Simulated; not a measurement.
(Ti,Zr)O2: TiZrO4

A 24-atom cell of (Ti,Zr)O2 started in the anatase structure, site fractions Ti 0.500, Zr 0.500, short-range order 0.00 in the first shell of the mixed sites (0 is random, a negative value favours unlike neighbours), space group Cc at the end.

Levels used, each named beside its values: PBE (plane waves to 420 eV, PAW); HSE06 (plane waves to 420 eV, PAW). Geometries and values that name no level are of the first. No spin–orbit coupling; the runs are not spin-polarised; PBE gaps are too small against experiment. Its k-point mesh 5×3×3, Fermi–Dirac width 0.01 eV. HSE06 ran on meshes of its own (3×2×2); its edges and gaps are taken over the mesh and over extra points off it, mostly where PBE has its edges.

* **volume per atom**: 13.20 Å³
* **O–Zr bonds**: 2.094 Å on average, from 2.025 to 2.217 (24)
* **O–Ti bonds**: 2.000 Å on average, from 1.843 to 2.237 (24)
* **check of the structure type**: not passed: over a tenth of the atoms count other neighbours than the ideal type within 1.2 times their shortest bond (scaled by covalent radii), so no mixing enthalpy is given
* **PBE gap over the mesh and listed points off it**: 2.88 eV
* **HSE06 gap (3×2×2 mesh)**: 4.42 eV

```
CELL_PARAMETERS angstrom
      1.96591    -1.96591    -5.11186
     -7.87053     0.00041    -0.00280
     -0.00041     7.87053    -0.00280
ATOMIC_POSITIONS crystal
  Zr 0.97832 0.50024 0.99383
  Ti 0.99275 0.99721 0.97728
  Zr 0.00922 0.50669 0.50520
  Ti 0.01530 0.00359 0.49270
  Zr 0.47832 0.36883 0.12524
  Zr 0.50922 0.88020 0.13169
  Ti 0.49275 0.35228 0.62221
  Ti 0.51530 0.86770 0.62859
  O  0.06439 0.25932 0.01945
  O  0.07589 0.77924 0.02106
  O  0.11009 0.27115 0.52635
  O  0.11838 0.79004 0.53086
  O  0.56439 0.39445 0.88432
  O  0.61009 0.90135 0.89615
  O  0.57589 0.39606 0.40424
  O  0.61838 0.90586 0.41504
  O  0.42442 0.10530 0.60504
  O  0.42743 0.61703 0.60706
  O  0.39027 0.09571 0.09240
  O  0.39353 0.60329 0.09998
  O  0.89353 0.47498 0.22829
  O  0.92743 0.98206 0.24203
  O  0.89027 0.46740 0.72071
  O  0.92442 0.98004 0.73030
```
